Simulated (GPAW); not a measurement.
Checking a run of GPAW on MgTiF6 (R-3, 8 atoms in the cell). The aim is a self-consistent single point with DFT PBEsol, plane waves, GPAW PAW datasets PBEsol (made by gpaw-setup).

Cell that was meant: a = 5.3688 Å, b = 5.3688 Å, c = 5.3688 Å, α = 58.13°, β = 58.13°, γ = 58.13°.

Part of the input:

```python
                         [-1.565508, 0.389323, 5.527513]],
              pbc=True)

calc = GPAW(mode={'name': 'pw', 'ecut': 200},
            xc='PBEsol',
            kpts=monkhorst_pack((3, 3, 3)) + [0.5 / 3, 0.5 / 3, 0.5 / 3],
            occupations={'name': 'fermi-dirac', 'width': 0.0},
```

Output, abridged:

```
Input parameters:
  convergence: {bands: -6}
  kpts: [[-0.16666667 -0.16666667 -0.16666667],
   [... lines left out ...]
   7 F     -1.565508    0.389323    5.527513    ( 0.0000,  0.0000,  0.0000)

Unit cell:
           periodic     x           y           z      points  spacing
  1. axis:    yes    2.608280    1.505891    4.444507    18     0.2377
  2. axis:    yes   -2.608280    1.505891    4.444507    18     0.2377
  3. axis:    yes    0.000000   -3.011782    4.444507    18     0.2377

  Lengths:   5.368843   5.368843   5.368843
  Angles:   58.132141  58.132141  58.132145

Effective grid spacing dv^(1/3) = 0.2619
     iter     time        total  log10-change:
                         energy   eigst   dens
iter:   1 --:--:--   136.131170   +0.20
iter:   2 --:--:--   141.836745   -1.37  -0.86
iter:   3 --:--:--   166.524022   -0.32  -0.89
iter:   4 --:--:--   166.443392   -2.23  -1.02
iter:   5 --:--:--   162.087090   -0.82  -1.01
   [... 4 lines left out ...]
iter:  10 --:--:--   170.057726   -2.69  -2.00
iter:  11 --:--:--   170.153536   -3.08  -2.05
iter:  12 --:--:--   170.233243   -2.50  -2.13
iter:  13 --:--:--   170.242464   -2.90  -2.30
iter:  14 --:--:--   170.250183c  -3.98  -2.67
iter:  15 --:--:--   170.251117c  -4.23  -2.82
iter:  16 --:--:--   170.251185c  -4.17  -2.94
iter:  17 --:--:--   170.251266c  -5.19  -3.04
iter:  18 --:--:--   170.251248c  -6.02  -3.23
   [... 3 lines left out ...]
iter:  22 --:--:--   170.251228c  -6.60  -3.86
iter:  23 --:--:--   170.251230c  -6.77  -3.86
iter:  24 --:--:--   170.251234c  -5.75  -3.93
iter:  25 --:--:--   170.251241c  -6.78  -3.88
iter:  26 --:--:--   170.251240c  -7.66c -4.33c
Converged after 26 iterations.

Dipole moment: (-0.000000, -0.000000, -0.000001) |e|*Ang

Energy contributions relative to reference atoms: (reference = -44871.511849)

Kinetic:       -696.566594
Potential:     +834.573383
External:        +0.000000
XC:             +22.741147
Entropy (-ST):   +0.000000
Local:           +9.503304
SIC:             +0.000000
--------------------------
Free energy:   +170.251240
Extrapolated:  +170.251240

Showing only first 2 kpts
 Kpt  Band  Eigenvalues  Occupancy
  0    30     -0.34625    2.00000
  0    31     -0.04745    2.00000
  0    32      4.30119    0.00000
  0    33      4.37884    0.00000

  1    30     -0.18436    2.00000
  1    31     -0.18377    2.00000
  1    32      4.33766    0.00000
  1    33      4.44276    0.00000

   [... lines left out ...]
Fermi level: 2.09441
Gap: 4.246 eV
Direct gap: 4.349 eV
   [... lines left out ...]
  3 F     1.16677    1.20889    0.87975
  4 F     1.63031   -0.40601   -0.87975
  5 F    -1.63031    0.40601    0.87975
  6 F    -0.46354    1.61490   -0.87975
  7 F     0.46354   -1.61490    0.87975

Stress tensor:
     3.797695     0.000000     0.000000
     0.000000     3.797695     0.000000
     0.000000     0.000000     3.788239
Stress (GPa, Voigt): [608.4577 608.4579 606.9429   0.       0.       0.    ]
```

Question: Is this run sound? If not, what is wrong?

Answer: The run is not sound. The fault is a basis or grid far too coarse for these potentials. Far below the cutoff that the potentials were made for, the basis cannot represent the orbitals near the nuclei, and energies, forces and above all the stress go wrong. To fix it, restore the cutoff that the potentials need and check convergence. The run converged in 26 iterations without an error; against the sound input the free energy rises by 27.4 eV/atom, the largest force goes from 0.121 to 1.897 eV/Å and the gap on the mesh goes from 4.899 to 4.246 eV.

The sound input it was made from differs as follows (other fixes are possible):
```diff
-calc = GPAW(mode={'name': 'pw', 'ecut': 200},
+calc = GPAW(mode={'name': 'pw', 'ecut': 900},
```

With that input, the run converged in 18 iterations: free energy E − TS (from the program's reference atoms) -48.5939 eV; top of the valence band (on the code's own zero) -1.73 eV; gap on the k-point mesh 4.90 eV; largest force (vector length) 0.121 eV/Å (DFT PBEsol, plane waves, GPAW PAW datasets PBEsol (made by gpaw-setup)).

On the sound input: the starting cell comes from a database of computed structures (which also holds hypothetical and non-ambient phases and stackings), without a prior relaxation at this level.
